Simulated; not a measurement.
# Be2C, response to strain

The parent structure is Be₂C (space group Fm-3m, No. 225; a = 4.3285 Å).

Strains are applied to the cell and any free atomic positions relax.

Calculations: unnamed code, PBE, PAW, cutoff 420 eV, no SOC.

Notes on the quantities. hole mass: degenerate bands, along [100].

```tsv
case	band gap	pressure	hole mass	smallest direct gap	volume per atom
base	1.17 eV	-0.01 GPa	0.26, 0.26, 0.42 mₑ (at Γ)	4.14 eV	6.76 Å³
isotropic strain −3.00 %	1.21 eV	21.61 GPa	0.25, 0.25, 0.45 mₑ (at Γ)	4.31 eV	6.17 Å³
isotropic strain −2.50 %	1.20 eV	17.49 GPa	0.25, 0.25, 0.44 mₑ (at Γ)	4.28 eV	6.26 Å³
isotropic strain −2.00 %	1.20 eV	13.58 GPa	0.25, 0.25, 0.44 mₑ (at Γ)	4.25 eV	6.36 Å³
isotropic strain −1.50 %	[?]	[?]	0.26, 0.26, 0.43 mₑ (at Γ)	[?]	6.46 Å³
isotropic strain −1.00 %	1.18 eV	6.41 GPa	0.26, 0.26, 0.43 mₑ (at Γ)	4.19 eV	6.56 Å³
isotropic strain −0.50 %	1.18 eV	3.11 GPa	0.26, 0.26, 0.42 mₑ (at Γ)	4.17 eV	6.66 Å³
isotropic strain +0.50 %	1.16 eV	-2.95 GPa	0.26, 0.26, 0.41 mₑ (at Γ)	4.11 eV	6.86 Å³
isotropic strain +2.00 %	1.14 eV	-10.81 GPa	0.27, 0.27, 0.39 mₑ (at Γ)	4.02 eV	7.17 Å³
isotropic strain +2.50 %	1.14 eV	-13.13 GPa	0.27, 0.27, 0.39 mₑ (at Γ)	3.99 eV	7.28 Å³
```

**Question.** Some entries are withheld; estimate them.

**Answer.** 
- isotropic strain −1.50 %, band gap: 1.19 eV
- isotropic strain −1.50 %, pressure: 9.90 GPa
- isotropic strain −1.50 %, smallest direct gap: 4.22 eV

Masses are band curvatures over ±0.01 Å⁻¹ around the edge. No phonon test of stability was made.
